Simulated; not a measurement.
The reference is Cu₃SbSe₄ (space group I-42m, No. 121).

```yaml
crystal:
  lattice:
    - [-2.81359, 2.81359, 5.59185]
    - [2.81359, -2.81359, 5.59185]
    - [2.81359, 2.81359, -5.59185]
  atoms:
    - { symbol: Cu, position: [0.50000, 0.50000, 0.00000] }
    - { symbol: Sb, position: [0.00000, 0.00000, 0.00000] }
    - { symbol: Se, position: [0.59482, 0.59482, 0.46023] }
    - { symbol: Se, position: [0.40518, 0.86541, 0.00000] }
    - { symbol: Se, position: [0.13459, 0.13459, 0.53977] }
    - { symbol: Se, position: [0.86541, 0.40518, 0.00000] }
    - { symbol: Cu, position: [0.75000, 0.25000, 0.50000] }
    - { symbol: Cu, position: [0.25000, 0.75000, 0.50000] }
```

Cartesian axes are those of the cell as printed.

Computed with DFT with PBEsol, PAW potentials and a 420 eV plane-wave cutoff, without spin-orbit coupling.

Perturbation: every lattice vector is stretched by 2.25 %, atoms relaxed at fixed cell.

**Question.** Predict the stress tensor and what it implies for the stiffness.

**Answer.** Stress of the strained cell less that of the base (GPa, compression positive):
```
   -4.0     0.0     0.0
    0.0    -4.0     0.0
    0.0     0.0    -3.9
```

Then B = −ΔP/(ΔV/V₀) with ΔV/V₀ = 0.0690 gives secant stiffness values (nonlinear terms included at this strain): B (at held cell shape, above the free-shape value) ≈ 57 GPa.

As a check, the harmonic strain energy −½ V₀ Δσ:ε is 18 meV/atom; the computed energy rise is 20 meV/atom.

No phonon test of stability was made. The final runs are not spin-polarised.
